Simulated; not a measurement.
System: AgI (Fm-3m, No. 225; start mp-22919; another space group than a measured phase of this formula). Method: HSE06 form with 50 % exact exchange (PAW).

Settings: plane-wave cutoff 460 eV, 8×8×8 k mesh, Fermi–Dirac smearing 0.01 eV, no spin polarisation, scalar-relativistic PAW data made under PBE.

Cell (relaxed with PBEsol):

AgI has the cubic space group Fm-3m (No. 225), the rock salt structure, Pearson symbol cF8. Cell: a = 5.9852 Å, b = 5.9852 Å, c = 5.9852 Å, α = 90.00°, β = 90.00°, γ = 90.00°. Ag on 4a is surrounded by 6 I at 2.993 Å (octahedral). I on 4b is surrounded by 6 Ag at 2.993 Å (octahedral). (Neighbours: up to the widest gap in distance over summed covalent radii, below 1.35, at either atom; cation-cation and far metal-metal contacts left out.)
(The calculation used a cell of 2 atoms; values per cell refer to that cell.)

Predict the band gap and smallest direct gap on the k points sampled.


- band gap = 2.83 eV (on the SCF k mesh)
- smallest direct gap on the k points sampled = 4.95 eV

Note: cell and atoms aren't relaxed at this level (pressure 3.5 GPa).

Spin–orbit coupling is not included; with these elements it can move the gap by several tenths of an eV or more.

Computed values are for the static lattice.

Cost on a shared machine: about 3 core-minutes (a rough figure).

A start named mp-… is a Materials Project structure, which can be a computed phase never made.
